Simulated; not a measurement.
The reference is LiH in the rock salt structure (space group Fm-3m, No. 225).

```
LiH
1.0
    0.00000     2.00373     2.00373
    2.00373     0.00000     2.00373
    2.00373     2.00373     0.00000
H Li
1 1
Direct
  0.00000   0.00000   0.00000
  0.50000   0.50000   0.50000
```

Cartesian axes are those of the cell as printed.

Computed with PBE, no spin-orbit coupling, earlier PAW set.

Base values:

| Item | Result |
|---|---|
| Band gap | 2.98 eV |

It is then changed as follows: tensile biaxial strain of 1.90 % in the plane normal to [001], as in epitaxy on a mismatched substrate; the out-of-plane cell vector and the atoms relax.

Problem. What happens to the band gap?

Solution. The band gap decreases by 0.21 eV (2.98 eV → 2.77 eV).

Problem. Estimate the effect on the in-plane stress.

Solution. The mean in-plane stress (compression positive) is -1.6 GPa.

Gaps are read on the SCF mesh and a high-symmetry path. Stability against distortions was not tested.
